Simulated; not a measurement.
The parent structure is MoS2 in the 3R-MoS2 type structure (space group R3m, No. 160; a = 3.175 Å, c = 18.586 Å (hexagonal axes); layered, stacked along the Cartesian z axis).

Structures relaxed with plane-wave PAW DFT at the r2SCAN+rVV10 level (unnamed code 500 eV), scalar-relativistic without spin-orbit coupling, earlier PAW set.

Base:

Simulated powder pattern, Mo Kα, λ = 0.71073 Å (kinematic, ideal powder, no thermal factors, no anomalous dispersion; the 8 strongest lines at most, above 2 %, up to 2θ = 40°):

```tsv
2θ (°)	I/Imax (%)	hkl
6.58	100	(003)
15.01	32	(101)
15.49	30	(012)
17.27	42	(104)
18.50	45	(015)
21.44	29	(107)
23.10	18	(018)
25.87	24	(110)
```

After one change:

Simulated powder pattern, Mo Kα, λ = 0.71073 Å (kinematic, ideal powder, no thermal factors, no anomalous dispersion; the 8 strongest lines at most, above 2 %, up to 2θ = 40°):

```tsv
2θ (°)	I/Imax (%)
17.10	41
18.35	51
18.85	100
19.83	93
29.63	37
31.75	18
33.55	19
35.07	42
```

Question: Which change produced these results?
(A) S → Pd
(B) S → W
(C) Mo → Ag

Answer: A, S → Pd. Its volume per atom is 14.91 Å³ against 18.03 Å³, and its space group is R3m (No. 160).

Stability against distortions was not tested. As relaxed here, MoPd2, AgS2 and MoW2 are hypothetical phases, not in the database extracts checked. The final runs are not spin-polarised. An odd electron count without spin: AgS2. MoPd2, AgS2 and MoW2 all changed shape markedly on relaxing and may have left the parent's structure type.
